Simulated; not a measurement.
MgO under load (space group I4/mmm), PBE, rigid bands. Condition of this run: uniaxial stress along [001] of 9 GPa (compression positive) (the target of the relaxation). Band gap 4.84 eV, N_c = 5.38e18 cm⁻³ and N_v = 1.67e20 cm⁻³ at 300 K, conductivity masses along z (a = (0.00, 2.12, 2.04) Å; b = (2.12, 0.00, 2.04) Å; c = (2.12, 2.12, 0.00) Å) of 0.384 mₑ (electrons) and 2.03 mₑ (holes). Take k_BT = 0.02585 eV.

**Question.** What thermal injection velocity √(2k_BT/πm) limits a ballistic channel along the direction named?

**Answer.** 8.68e6 cm/s for electrons and 3.78e6 cm/s for holes, a ratio of √(m_h/m_e) = 2.30, for dilute carriers.

**Question.** Find the intrinsic carrier density and the intrinsic Fermi level.

**Answer.** n_i = √(N_c N_v) exp(−E_g/2k_BT) = 3.00e19 × exp(−93.61) = 6.6e-22 cm⁻³. The level lies (k_BT/2) ln(N_v/N_c) = 44 meV from mid-gap (positive towards the conduction band). Each 0.1 eV added to the gap lowers n_i by a factor of 6.9.

**Question.** A film of it is 5 nm thick, with its normal along the direction named. Estimate the confinement energies in an infinite well.

**Answer.** ħ²π²/(2m t²) = 0.376 eV·nm²/(m/mₑ × t²) gives 39.2 meV for electrons and 7.41 meV for holes, so the gap would widen to about 4.89 eV. Finite barriers and nonparabolic bands lower this, and with several valleys or bands the heaviest mass along the normal sets the lowest level, not this average.

Rigid bands with the computed gap; masses take one relaxation time for all states. Spin-orbit coupling is left out. Geometry: cell and atoms relaxed with PBEsol.
